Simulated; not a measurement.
Substrate model: Si(111) 1x1 surface, 6 top atoms, 3 bilayers, bottom bilayer H-capped and fixed, every top atom capped by H; cell 11.5 x 6.6 Å; two neighbouring H replaced by SH; about 7 Å thick over the host's atoms, 18 atoms held. Level of theory: PBE-D3(BJ) (plane waves to 420 eV, PAW). Sampling: 1x2x1 k points. The slab states were run without spin polarisation. Slab thickness, cell and mesh are as stated and are not converged limits. Energies are static: no zero-point or thermal part. Each state was relaxed from one prepared geometry.

One TMG a cell is brought to Si(111):H with two SH. Relaxed result near the molecule:

```csv
atom,x (Å),y (Å),z (Å)
H(29),3.835,6.688,11.027
H(44),7.632,6.723,11.003
H(45),9.619,3.314,11.002
S(46),5.622,3.248,11.659
H(47),6.488,8.854,11.802
Ga(a0),6.693,4.839,13.753
C(a1),5.268,6.206,13.604
H(a2),5.388,6.827,12.706
H(a3),4.267,5.756,13.581
H(a4),5.317,6.879,14.473
C(a5),6.419,3.223,14.879
H(a6),5.385,2.859,14.850
H(a7),7.092,2.402,14.593
H(a8),6.653,3.488,15.922
C(a9),8.566,5.293,13.248
H(a10),8.820,4.882,12.262
H(a11),8.724,6.380,13.207
H(a12),9.270,4.865,13.976
```

**Question.** What is the adsorption energy against the free TMG and the slab before, and how much of it is dispersion?

**Answer.** -0.55 eV (negative: bound); the D3 term gives -0.49 eV of it. Its closest contacts to the rest of the cell: H(a10)...H(45) 2.16 Å, H(a2)...H(29) 2.29 Å, H(a2)...H(47) 2.48 Å.

Here TMG is trimethylgallium.
